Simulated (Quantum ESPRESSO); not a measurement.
A self-consistent single point of CuZn (P1, 2 atoms in the cell) with Quantum ESPRESSO.

Computed with PBE, PseudoDojo standard norm-conserving (PBE) pseudopotentials (plane waves; Quantum ESPRESSO).

The change in words: atoms moved at random. Reference geometry:
```
CuZn
1.0
    2.99277     0.00000     0.00000
    0.00000     2.99277     0.00000
    0.00000     0.00000     2.99277
Zn Cu
1 1
Direct
  0.50000   0.50000   0.50000
  0.00000   0.00000   0.00000
```

Reference input (self-consistent single point, DFT, PBE, plane waves, PseudoDojo standard norm-conserving (PBE) pseudopotentials): ecutwfc = 95 Ry; occupations = smearing; smearing = gauss; degauss = 0.019992 Ry; potentials = {Zn: Zn.upf, Cu: Cu.upf}; K_POINTS = automatic 7 7 7 0 0 0; conv_thr = 1e-10 Ry. This run's input differs from it in these lines:

```diff
@@ -24,4 +24,4 @@
 ATOMIC_POSITIONS {crystal}
-Zn    0.5000000000    0.5000000000    0.5000000000
-Cu    0.0000000000    0.0000000000    0.0000000000
+Zn    0.5090480000    0.4970210000    0.4982660000
+Cu   -0.0090480000    0.0029790000    0.0017340000
 K_POINTS {automatic}
```

Log, with long lists cut:

```
     Self-consistent Calculation

     iteration #  1     ecut=    95.00 Ry     beta= 0.70

     Threshold (ethr) on eigenvalues was too large:
     Diagonalizing with lowered threshold

     total energy              =    -797.10978233 Ry
     estimated scf accuracy    <       0.36000272 Ry

     iteration #  2     ecut=    95.00 Ry     beta= 0.70

     total energy              =    -797.19505850 Ry
     estimated scf accuracy    <       0.90421480 Ry

     iteration #  3     ecut=    95.00 Ry     beta= 0.70

     total energy              =    -797.31813548 Ry
     estimated scf accuracy    <       0.01449833 Ry

   [... 6 blocks of this kind left out ...]

     iteration # 10     ecut=    95.00 Ry     beta= 0.70

     total energy              =    -797.32120074 Ry
     estimated scf accuracy    <          7.1E-10 Ry

     iteration # 11     ecut=    95.00 Ry     beta= 0.70
     End of self-consistent calculation

     Number of k-points >= 100: set verbosity='high' to print the bands.

     the Fermi energy is    16.2632 ev

!    total energy              =    -797.32120074 Ry
     estimated scf accuracy    <          5.3E-11 Ry
     smearing contrib. (-TS)   =      -0.00112086 Ry
     internal energy E=F+TS    =    -797.32007989 Ry

     convergence has been achieved in  11 iterations

     Forces acting on atoms (cartesian axes, Ry/au):

     atom    1 type  1   force =    -0.00800709    0.00267549    0.00155925
     atom    2 type  2   force =     0.00800709   -0.00267549   -0.00155925

     Total force =     0.012141     Total SCF correction =     0.000002

          total   stress  (Ry/bohr**3)                   (kbar)     P=      -32.79
  -0.00022867  -0.00000619  -0.00000361          -33.64       -0.91       -0.53
  -0.00000619  -0.00022031   0.00000120           -0.91      -32.41        0.18
  -0.00000361   0.00000120  -0.00021963           -0.53        0.18      -32.31

   JOB DONE.
```

The run converged in 11 iterations. Against the reference run the free energy rises by 3.2 meV/atom, the pressure goes from -3.43 to -3.28 GPa and the largest force goes from 0.000 to 0.221 eV/Å.

The starting cell has typed, rounded lattice constants, without a prior relaxation at this level. Its lattice was rescaled by a random factor within 2.5 % of one. For this run, on top of that: atoms moved at random. Spin polarisation is off. With a pressure of about -3 GPa the cell is away from its equilibrium volume at this level.

Cost on one core of a shared machine: roughly 80 s.
